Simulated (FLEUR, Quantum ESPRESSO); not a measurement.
## HoSi2Au2 (I4/mmm, 5 atoms in the cell) computed with different codes at matched settings

Self-consistent single point.

```
Ho(SiAu)2
1.0
    2.11707    -2.11707     5.07183
    2.11707     2.11707     5.07183
   -2.11707    -2.11707     5.07183
Ho Si Au
1 2 2
Cartesian
  0.00000   0.00000   0.00000
  0.00000   0.00000   3.93716
  0.00000   0.00000   6.20650
  0.00000   2.11707   2.53592
 -2.11707   0.00000   2.53592
```
Moments meant for the start (each program seeds them in its own way; μB, in the order of the atoms Ho Si Si Au Au): 4.0 0.0 0.0 0.0 0.0.

All programs got the same cell, k-point mesh and kind of occupations, but FLEUR started Ho at 3.0 μB instead of 4.0 (in Quantum ESPRESSO's words: occupations = smearing; smearing = fermi-dirac; degauss = 0.0073499 Ry; nspin = 2; K_POINTS = automatic 5 5 5 0 0 0); potentials, basis and cutoffs are each program's usual ones.

| code | model | largest force (eV/Å) | size of the net moment (μB/atom) | cutoff |
|---|---|---|---|---|
| Quantum ESPRESSO | PBEsol, SSSP 1.1.2 efficiency (PBE) pseudopotentials | 0.338 | 0.71 | 60 Ry |
| FLEUR | PBEsol, all-electron FLAPW (FLEUR), scalar-relativistic valence | 0.291 | 0.70 | Kmax 4.1 1/bohr |

The spread over the programs that give each value: largest force within 0.047 eV/Å; size of the net moment within 0.01 μB/atom.

The starting cell comes from a database of computed structures (which also holds hypothetical and non-ambient phases and stackings), without a prior relaxation at this level. On Quantum ESPRESSO's run: Spin-orbit coupling is off. With one magnetic atom in the cell only a parallel order is possible. With U or open f shells several self-consistent states can exist. The f electrons are in the valence without U or exact exchange, which can misplace them near the Fermi level. Spin-orbit terms, which matter for f shells, are left out.

Why do the programs differ, and what cannot be compared?

Differences of this kind can come from the potentials, where these differ, and from what each basis and cutoff leave unconverged. The valence holds different numbers of electrons (Quantum ESPRESSO 67, FLEUR 63). The zero of total energies and Fermi levels follows the potentials and each program's conventions, so they are not compared here. FLEUR treats all electrons, but the usual bases taken here (sphere radii, linearisation, local orbitals, empty states) were not tested for convergence, so the values are no reference for the others. Site moments depend on each program's spheres or projections; the total moment of the cell does not.

Left out of this page: unnamed code (unsound by tests on forces, stress, charge or solver warnings); Elk (failed or unconverged).
